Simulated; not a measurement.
Amorphous cells of Hf, O, Si: the gap between the highest filled and lowest empty level at the zone centre, by PBE and by a single point of HSE06 on the same geometry (PBE, scalar-relativistic without spin-orbit coupling (plane waves to 420 eV, PAW); exact exchange cut at the cells' faces). The networks come from melt-quench runs on the CHGNet potential at compositions and starting densities chosen by hand, with anions pushed apart in the CHGNet dynamics, and DFT then relaxed them. The cells are small and were quenched far faster than real films, so single cells scatter. Defect or tail levels can set these gaps. The rows are the first to finish with both values and no moments.

| cell | PBE gap x (eV) | HSE06 gap y (eV) |
|---|---|---|
| A (Hf14O35Si4, 7.44 g/cm3) | 1.22 | 1.91 |
| B (Si20O47Hf4, 3.20 g/cm3) | 2.87 | withheld |
| C (Hf6Si18O48, 3.59 g/cm3) | 3.95 | 5.52 |
| D (Hf18O38Si, 8.61 g/cm3) | 4.01 | 5.56 |
| E (Hf10Si10O40, 5.35 g/cm3) | 4.38 | 6.00 |
| F (Hf6Si14O40, 4.35 g/cm3) | 4.58 | 6.23 |
| G (Si24O50Hf, 2.49 g/cm3) | 5.03 | 6.85 |

### Question
Fit a straight line through the 6 full rows and predict the withheld value for B (Si20O47Hf4, 3.20 g/cm3).

### Answer
Means: x = 3.862, y = 5.345. Slope = Σ(Δx Δy) / Σ(Δx²) = 11.86 / 9.158 = 1.29; the r.m.s. residual is 0.034. Prediction: 5.345 + 1.29 × (2.87 − 3.862) = 4.06. The run gave 4.02, 0.04 below the line.
